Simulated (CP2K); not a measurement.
Band structure of HfSi2 (Cmcm, 6 atoms in the cell).

```
CELL_PARAMETERS angstrom
      7.60608     0.00000     0.00000
     -6.71179     3.57830     0.00000
      0.00000     0.00000     3.69020
ATOMIC_POSITIONS crystal
  Hf 0.89426 0.10574 0.25000
  Hf 0.10574 0.89426 0.75000
  Si 0.25021 0.74979 0.25000
  Si 0.74979 0.25021 0.75000
  Si 0.44717 0.55283 0.75000
  Si 0.55283 0.44717 0.25000
```

Computed with CP2K with PBE, GPW, DZVP-MOLOPT-SR-GTH basis, GTH-PBE potentials (GTH_POTENTIALS).

Settings: CUTOFF = 500 Ry; REL_CUTOFF = 40 Ry; SMEAR/METHOD = GAUSSIAN; SIGMA = 0.136 eV; KPOINTS/SCHEME = MONKHORST-PACK 7 7 7; XC_FUNCTIONAL = PBE; Hf/BASIS_SET = DZVP-MOLOPT-SR-GTH-q12; Hf/POTENTIAL = GTH-PBE-q12; Si/BASIS_SET = DZVP-MOLOPT-SR-GTH-q4; Si/POTENTIAL = GTH-PBE-q4; METHOD = GPW; EPS_DEFAULT = 1e-10; EXTRAPOLATION = USE_GUESS; NGRIDS = 5.

The starting cell comes from a database of computed structures (which also holds hypothetical and non-ambient phases and stackings), without a prior relaxation at this level. Its lattice was rescaled by a random factor within 2.5 % of one. Spin-orbit coupling is off. Values carry the incompleteness of an atom-centred basis.

Levels in eV from the Fermi level, bands 17 to 22:
| point | 17 | 18 | 19 | 20 | 21 | 22 |
|---|---|---|---|---|---|---|
| Γ | -2.63 | -2.56 | -2.42 | -0.16 | 1.37 | 1.41 |
| X | -1.67 | -1.58 | -0.87 | -0.62 | -0.14 | 0.81 |
| S | -2.03 | -1.55 | -0.79 | -0.53 | -0.40 | 0.77 |
| R | -3.57 | -3.57 | -2.35 | -2.35 | 1.93 | 1.93 |
| A | -3.56 | -3.56 | -2.35 | -2.35 | 1.60 | 1.60 |
| Z | -1.90 | -1.90 | -0.04 | -0.04 | -0.02 | -0.02 |
| Y | -2.79 | -2.12 | -1.57 | 0.31 | 1.29 | 1.45 |
| X1 | -1.67 | -1.58 | -0.87 | -0.62 | -0.14 | 0.81 |
| A1 | -3.56 | -3.56 | -2.35 | -2.35 | 1.60 | 1.60 |
| T | -2.21 | -2.21 | -0.89 | -0.89 | 0.08 | 0.08 |

Bands cross the Fermi level along this path, so the cell is metallic at this level.

Higher empty bands are left out: an atom-centred basis made for the valence describes them poorly.
